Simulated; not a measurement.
BaZrO3: stress against strain

BaZrO3 (cubic perovskite, Pm-3m, 15.107 Å³/atom at rest) under an equal strain ε in the (111) plane with the normal axis free, as in a coherent film. PBE in a plane-wave DFT program (PAW, default set), 420 eV, 8×8×8 Γ-centred mesh, Fermi-Dirac smearing 0.05 eV; ions are relaxed within the symmetry of each cell. Stress is positive for a compressed cell.

Here s stands for strain and y for stress xx.

```csv
strain (%),stress xx (GPa)
-2.50,?
-1.00,2.94
-0.50,1.46
0.00,0.01
0.50,-1.41
1.00,-2.80
```

Taking a straight line for y over the 5 complete rows: Means: s 0, y 0.040. About the means, the sum of products is -7.1750 and the sum of squares of s is 2.5000; the slope is their ratio. Least squares gives y = 0.040 - 2.8700·s. Residuals (row less fit): 0.030, -0.015, -0.030, -0.015, 0.030; standard error 0.032 (degrees of freedom: 3). The slope gives the biaxial elastic modulus of this plane = 287 ± 2 GPa.

### Question
What does the fit predict for y at s = -2.50, and how far is the calculated value from it?

### Answer
y = 0.040 - 2.8700 × (-2.5) = 7.215 GPa. The calculation gives 7.61 GPa, 0.395 GPa above the prediction (3.8 % of the range of y in the table). The row lies outside the fitted rows, so this is an extrapolation. From the scatter of the fitted rows alone, a prediction at this place has a standard error of 0.062 GPa, so the miss is 6.4 times that.

One order more, fitted to all 11 runs of the series, follows each within 0.01, so the miss is the next term of a smooth law. The primitive cell can neither tilt nor turn polar against its symmetry, as such crystals can under strain. Rows are the converged runs of the series near zero and its far end; series whose fitted rows scatter by over a few per cent of the range, as at a crossing or softening among them, aren't shown in this form. Most that stay on the fit to the last digits aren't either.
